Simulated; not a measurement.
# Ti–O bond length (Å)

A. BaTiO3 (P4mm)
B. BaTiO3 (cubic perovskite, Pm-3m)

Plane-wave PAW calculations with the program, its PAW set soft_1. Each column's cells are at rest at that level. Cells are local rest points, mostly with their start's symmetry. Atoms count as bonded under 1.18 times the sum of their covalent radii (1.35 for H and a metal); two metal atoms count in their first shell alone, and not where both have two or more other neighbours. Mean, with the range where bonds differ.

```
system                     PBE   r2SCAN (own geometry)
------  ----------------------  ----------------------
A       2.036 (1.811 to 2.394)  2.014 (1.822 to 2.290)
B                        2.010                     ___
```

Task: Some entries are withheld; supply them.

Result: 
- B, r2SCAN (own geometry): 1.997
